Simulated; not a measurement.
A set of cells, compared by their band gap.

Cell A: BN (zinc blende, F-43m), 2 atoms in the cell, k-point mesh 16×16×16 on the run's own vectors.
```
BN
1.0
    0.00000     1.81227     1.81227
    1.81227     0.00000     1.81227
    1.81227     1.81227     0.00000
B N
1 1
Cartesian
  0.00000   0.00000   0.00000
  0.90613   0.90613   0.90613
```

Cell B: BN (rock salt, Fm-3m), 2 atoms in the cell; this is a structure built by hand that this text hasn't matched to a measured one, k-point mesh 16×16×16 on the run's own vectors.
```
BN
1.0
    0.00000     1.75168     1.75168
    1.75168     0.00000     1.75168
    1.75168     1.75168     0.00000
B N
1 1
Direct
  0.00000   0.00000   0.00000
  0.50000   0.50000   0.50000
```

Cell C: LiF (rock salt, Fm-3m), 2 atoms in the cell, k-point mesh 14×14×14 on the run's own vectors.
```
CELL_PARAMETERS angstrom
      0.00000     2.03359     2.03359
      2.03359     0.00000     2.03359
      2.03359     2.03359     0.00000
ATOMIC_POSITIONS crystal
  Li 0.00000 0.00000 0.00000
  F  0.50000 0.50000 0.50000
```

Plane-wave PAW calculations with the program, its default PAW set, cutoff 420 eV, 500 eV for r2SCAN. The structures are at rest with PBE; other levels are single points on them. HSE06 runs on coarser k-point meshes, its gaps mended by the PBE difference between the two meshes. Neutral cells; Fermi-Dirac smearing of at most 0.05 eV in the solids, energies taken to zero width. The lattices are those relaxed with PBE, so at other levels the solids can be strained, which adds to the spread. A dispersion term ran beside these levels; it doesn't touch the electrons. Gaps are highest filled to lowest empty Kohn-Sham level on the run's k-point mesh, states of defects and surfaces included; edges off the mesh make the true gap smaller, and under 0.08 eV counts as none.

Question: What does HSE06 give for the band gap of each cell (eV)?

Answer: 
| system | HSE06 |
|---|---|
| A | 5.78 |
| B | 2.17 |
| C | 11.12 |

With HSE06 the value is lowest for B and highest for C.

Question: How do the other levels compare?

Answer: 
| cell | PBE | r2SCAN |
|---|---|---|
| A | 4.46 (indirect) | 4.99 (indirect) |
| B | 1.18 (indirect) | 1.31 (indirect) |
| C | 8.83 (direct) | 9.79 (direct) |

With PBE the value is lowest for B and highest for C. With r2SCAN the value is lowest for B and highest for C.
